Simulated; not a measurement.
Input and output of a self-consistent single point for HfTeS (P3m1, 3 atoms in the cell) (unnamed code).

Level of theory: LDA (PW92), PAW files made with PBE (plane waves; the unnamed code).

```
HfTeS
1.0
    3.81538     0.00000     0.00000
   -1.90769     3.30422     0.00000
    0.00000     0.00000     6.60612
Hf Te S
1 1 1
Direct
  0.33333   0.66667   0.02986
  0.00000   0.00000   0.74743
  0.66667   0.33333   0.22271
```

Reference input (self-consistent single point, DFT, PBEsol, plane waves, PAW files made with PBE): basis.ecutwfc = 420 eV; kpoints.mp_grid.grid = 8 8 4; hamiltonian.xc = pbesol; hamiltonian.pseudopotentials = {kind: paw} (the program's default PAW files); scf.occupations.method = gaussian; scf.occupations.width = 0.136 eV. This run's input differs from it in these lines:

Unnamed-code input:
```diff
@@ -15,3 +15,3 @@
 hamiltonian:
-  xc: pbesol
+  xc: lda
   pseudopotentials: { paw: { folder: ./paw }, kind: paw }
```

The program printed (abridged):

```
SCF iter   1: F=—  HF=-23180.483023 eV  |F-HF|=—  |Δ(HF+E_count)|=         —  Δρ=7.10e-2  dr2=1.58e1  ethr=3.10e-3  ⟨swp⟩=6.3  Hψ=4336  notcnv=0
all-band conjugate gradients solve this SCF's bands
preconditioner: auto → LDOS
SCF iter   2: F=—  HF=-23181.678641 eV  |F-HF|=—  |Δ(HF+E_count)|=    1.20e0  Δρ=7.13e-2  dr2=1.75e1  ethr=3.10e-3  ⟨swp⟩=5.5  Hψ=2950  notcnv=0  defer=10
   [... lines left out ...]
SCF iter   8: F=—  HF=-23177.764026 eV  |F-HF|=—  |Δ(HF+E_count)|=   3.02e-5  Δρ=1.88e-4  dr2=7.00e-5  ethr=5.74e-8  ⟨swp⟩=2.4  Hψ=1863  notcnv=0  defer=18
SCF iter   9: F=—  HF=-23177.764002 eV  |F-HF|=—  |Δ(HF+E_count)|=   2.35e-5  Δρ=4.46e-5  dr2=4.25e-6  ethr=5.74e-8  ⟨swp⟩=2.2  Hψ=1852  notcnv=0  defer=18
SCF iter  10: F=—  HF=-23177.764002 eV  |F-HF|=—  |Δ(HF+E_count)|=   3.28e-7  Δρ=1.43e-5  dr2=3.38e-7  ethr=8.86e-9  ⟨swp⟩=2.0  Hψ=1473  notcnv=0  defer=18
SCF iter  11: F=-23177.764002 eV  HF=-23177.764002 eV  |F-HF|=3.14e-9  |Δ(HF+E_count)|=   8.45e-9  Δρ=3.12e-6  dr2=1.34e-8  ethr=2.08e-10  ⟨swp⟩=10.1  Hψ=5515  notcnv=0
SCF 1 converged in 11 iterations: F = -23177.764002 eV  dr2 = 1.34e-8
Free energy (F): -23177.764002 eV
Internal energy: -23177.756351 eV  (E = F + TS)
E sigma→0 (E₀):  -23177.760177 eV
Entropy (-TS):   -0.007650 eV (-2.550 meV/atom)
Fermi energy:    9.313637 eV
--- Forces (eV/Å), atoms counted from 1 ---
  atom   1  Hf     0.00000000     0.00000000     0.16063454
  atom   2  Te     0.00000000    -0.00000000     0.12225716
  atom   3  S     -0.00000000     0.00000000    -0.28281170
--- Stress (GPa, compression-positive) ---
       -4.659422       0.000000       0.000000
        0.000000      -4.659422      -0.000000
        0.000000      -0.000000      -2.469445
  P = ⅓ Tr σ = -3.9294 GPa (-39.294 kbar)
  The stress holds the Pulay correction. Without it, at fixed plane waves, as pw.x and ABINIT print it: P = -3.9695 GPa
```

The run converged in 11 iterations. Against the reference run the pressure goes from -1.92 to -3.93 GPa and the largest force goes from 0.136 to 0.283 eV/Å.

The starting cell comes from a database of computed structures (which also holds hypothetical and non-ambient phases and stackings), without a prior relaxation at this level. Spin-orbit coupling is off. With a pressure of about -4 GPa the cell is away from its equilibrium volume at this level. The unnamed code's pressure includes its estimate of the finite-basis (Pulay) stress.
